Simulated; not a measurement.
Alloy series in TaAs

Take TaAs (space group I4_1md, No. 109; a = 3.463 Å, c = 11.735 Å) as the base.

The other end (x = 1) is TaN (space group I4_1md, No. 109; a hypothetical phase, not in the database extracts checked): 10.93 Å³/atom, gap 0.62 eV; this end may not be an ambient phase.

N replaces a fraction x of As; each row is one arrangement (x, atoms in the cell, starting space group or random), fully relaxed.

Calculations: PBE, PAW, 420 eV (spin-orbit coupling left out), earlier PAW set.

Candidates:
(a) x(N) = 0.5, 8 atoms, Pmm2
(b) x(N) = 0.667, 12 atoms, P1
(c) x(N) = 0.667, 12 atoms, Fdd2

Notes on the quantities. mixing energy: to 0.01 eV only: unlike meshes or grids; against an end that may be hypothetical.

Order them by mixing energy, highest first.

(c) x(N) = 0.667, 12 atoms, Fdd2 (+0.45 eV/atom), (b) x(N) = 0.667, 12 atoms, P1 (+0.41 eV/atom), (a) x(N) = 0.5, 8 atoms, Pmm2 (+0.32 eV/atom)

Each cell is one ordered arrangement of few atoms, which overstates ordering effects compared with a random alloy. With Ta present, leaving out spin-orbit coupling can change the band edges. No phonon test of stability was made. All final runs are without spin polarisation. A zero or small gap of Ta2AsN and Ta3AsN2 can be the functional's error rather than a property of the material; TaAs itself is a real (Weyl) semimetal.
